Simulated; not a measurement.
The parent structure is ZnS in the wurtzite structure (space group P6_3mc, No. 186; a = 3.782 Å, c = 6.208 Å). Axes: x lies along a and z along c of the hexagonal cell.

Computed with PBEsol (plane waves to 420 eV, PAW, spin-orbit coupling left out).

Strains are applied to the cell and any free atomic positions relax.

One change was made to it. Results:

| quantity | base | after |
|---|---|---|
| band gap | 2.15 eV | 2.03 eV |
| gap character | direct at Γ | direct at Γ |
| valence-band top at Γ (three highest levels, from the VBM) | 0.00, 0.00, -0.09 eV | 0.00, -0.07, -0.09 eV |
| hole mass | – | 1.5 mₑ along x, 0.17 mₑ along y, 1.6 mₑ along z (at Γ) |

Problem. Name the change that was made.
A) uniaxial strain ε_xx = +1.20 %
B) uniaxial strain ε_xx = +2.40 %
C) uniaxial strain ε_xx = +0.60 %

Solution. B, uniaxial strain ε_xx = +2.40 %. For comparison, the band gap in the other runs: uniaxial strain ε_xx = +0.60 % gives 2.12 eV; uniaxial strain ε_xx = +1.20 % gives 2.09 eV.

Masses are band curvatures over ±0.01 Å⁻¹ around the edge. No phonon test of stability was made. Labels are those of the standard path for the cell's own space group.

The program is a first-principles code.
